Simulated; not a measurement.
Base system: Ru in the hcp (Mg type) structure (space group P6_3/mmc, No. 194; a = 2.722 Å, c = 4.294 Å; relaxed with 0.1 eV smearing). Axes: x lies along a and z along c of the hexagonal cell.

(Cell as relaxed with PBE.)

Levels (PAW, earlier PAW set): PBE (420 eV, scalar-relativistic without spin-orbit coupling); r2SCAN (500 eV, no SOC).

Each level relaxes its own structure.

```tsv
base	PBE	r2SCAN
volume per atom	13.77 Å³	13.52 Å³
lattice parameter a	2.722 Å	2.706 Å
band gap	zero	zero
```

The change: the cell is compressed by 2.50 % along x with no lateral relaxation; the atoms relax in the strained cell.

| quantity | PBE | r2SCAN |
|---|---|---|
| stress (xx, yy, zz, yz, xz, xy; compression positive) | (15.9, 4.9, 4.5, 0.0, 0.0, 0.0) GPa | ? |
| energy relative to the base (free energy F) | +16 meV/atom | ? |
| shortest interatomic distance | 2.646 Å | ? |

### Question
Given the PBE results, estimate those of r2SCAN.

### Answer

- stress (xx, yy, zz, yz, xz, xy; compression positive), r2SCAN: (17.0, 5.3, 5.0, 0.0, 0.0, 0.0) GPa
- energy relative to the base (free energy F), r2SCAN: +17 meV/atom
- shortest interatomic distance, r2SCAN: 2.629 Å

PBE's energy relative to the base lies 0.9 meV/atom below r2SCAN's; PBE's shortest interatomic distance lies 0.017 Å above r2SCAN's (0.6 %). Neither level is exact; r2SCAN is the comparison here, not a measurement.

Whether these cells are dynamically stable was not tested. The final runs are not spin-polarised.
